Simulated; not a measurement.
Consider LiCl in the rock salt structure (space group Fm-3m, No. 225; a = 5.151 Å). Axes: x, y, z lie along the cube axes.

The values are results of PBE/PAW, no spin-orbit coupling, earlier PAW set, not measurements.

Free-standing slabs (2 atom(s) a layer) normal to the z axis with 15 Å of vacuum; in-plane cell held at bulk.

One change was made to it. Results:

```csv
quantity,base,after
gap character,–,"indirect, X → Γ"
band gap,6.26 eV,5.86 eV
```

Problem. Which change produced these results?
A. 2 layers
B. 5 layers
C. 1 layer
D. 3 layers

Solution. B, 5 layers. For comparison, the band gap in the other runs: 2 layers gives 5.77 eV; 3 layers gives 5.75 eV; 1 layer gives 5.24 eV.

No phonon test of stability was made. k-point labels follow each cell's own Brillouin zone.
